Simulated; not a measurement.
ZnO under load (space group P6_3mc), r2SCAN with spin-orbit coupling, rigid bands. Condition of this run: uniaxial stress along c of -2.2 GPa (compression positive) (the target of the relaxation). Band gap 1.19 eV, N_c = 2.29e18 cm⁻³ and N_v = 8.07e19 cm⁻³ at 300 K, conductivity masses along x (a = (3.21, 0.00, 0.00) Å; b = (-1.61, 2.78, 0.00) Å; c = (0.00, 0.00, 5.29) Å) of 0.207 mₑ (electrons) and 1.86 mₑ (holes). Take k_BT = 0.02585 eV.

Problem. Find the intrinsic carrier density and the intrinsic Fermi level.

Solution. n_i = √(N_c N_v) exp(−E_g/2k_BT) = 1.36e19 × exp(−23.02) = 1.4e9 cm⁻³. The level lies (k_BT/2) ln(N_v/N_c) = 46 meV from mid-gap (positive towards the conduction band). Each 0.1 eV added to the gap lowers n_i by a factor of 6.9.

Problem. What thermal injection velocity √(2k_BT/πm) limits a ballistic channel along the direction named?

Solution. 1.18e7 cm/s for electrons and 3.94e6 cm/s for holes, a ratio of √(m_h/m_e) = 3.00, for dilute carriers.

Rigid bands with the computed gap; masses take one relaxation time for all states. Geometry: cell and atoms relaxed with PBEsol.
